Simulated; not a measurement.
PbTiO3 in the cubic perovskite structure (space group Pm-3m, No. 221)

PbTiO₃ has the cubic space group Pm-3m (No. 221), the cubic perovskite structure, Pearson symbol cP5. Cell: a = b = c = 3.9193 Å, α = β = γ = 90.00°. Pb on 1a is coordinated by 12 O at 2.771 Å (cuboctahedral). Ti on 1b sees 6 O at 1.960 Å (octahedral). O on 3c is surrounded by 2 Ti at 1.960 Å and 4 Pb at 2.771 Å (octahedral). (Neighbours: up to the widest gap in distance over summed covalent radii, below 1.35, at either atom; cation-cation and far metal-metal contacts left out.)

Computed with PBEsol, spin-orbit coupling left out. Settings: 9×9×9 k-points, 0.05 eV Fermi–Dirac smearing.

| Quantity | Value |
|---|---|
| Volume per atom | 12.04 Å³ |
| Density | 8.36 g/cm³ |
| Band gap | 1.57 eV, direct at X |
| Hole mass | 0.22 mₑ along k, 0.74 mₑ across |
| Lowest conduction-band minima above the VBM | Γ 1.57 eV; a point along ⟨100⟩, about 0.1 Å⁻¹ from Γ 1.57 eV; X along ⟨100⟩ 1.57 eV; a point along ⟨111⟩, about 0.7 Å⁻¹ from Γ 2.60 eV |
| Total energy | -3183.101 eV/atom (σ→0; compares only within this code and set-up) |

Spin-orbit coupling, missing from the scalar runs, can matter with Pb. Effective masses come from finite differences of ±0.01 Å⁻¹. Along k means along the line from Γ to the band edge. No phonon test of stability was made. All final runs are without spin polarisation. Many cubic perovskites are stable only at high temperature; tilts and polar distortions were not tested. This is not the structure that PbTiO3 has at room temperature and ambient pressure.
